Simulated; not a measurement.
## Cu under a change: strain tensor (xx, yy, zz, yz, xz, xy) = (+1.39, −0.48, −1.19, +1.27, +0.79, +0.69) %

Consider Cu in the fcc (Cu type) structure (space group Fm-3m, No. 225; a = 3.6290 Å; relaxed with 0.1 eV smearing). Axes: x, y, z lie along the cube axes.

Modification: strain tensor (xx, yy, zz, yz, xz, xy) = (+1.39, −0.48, −1.19, +1.27, +0.79, +0.69) %, atoms relaxed at fixed cell.

Level of theory: PBE, PAW, cutoff 420 eV, spin-orbit coupling left out, earlier PAW set. Settings: 31×31×31 k-points, 0.1 eV Fermi–Dirac smearing.

The volume per atom drops by 0.04 Å³, from 11.95 Å³ to 11.91 Å³ and the energy rises by 4.1 meV/atom. The pressure (mean of the normal stresses, compression positive) goes from zero to 0.6 GPa and the band gap is still zero. The stress (xx, yy, zz, yz, xz, xy; compression positive) amounts to (-0.3, 0.9, 1.3, -2.3, -1.2, -1.0) GPa.

Final structure:

```xyz
1
Lattice="0.0267 1.8288 1.8159 1.8540 0.0355 1.8071 1.8521 1.8182 0.0373" Properties=species:S:1:pos:R:3 pbc="T T T"
Cu     0.0000     0.0000     0.0000
```

No phonon test of stability was made. All final runs are without spin polarisation.
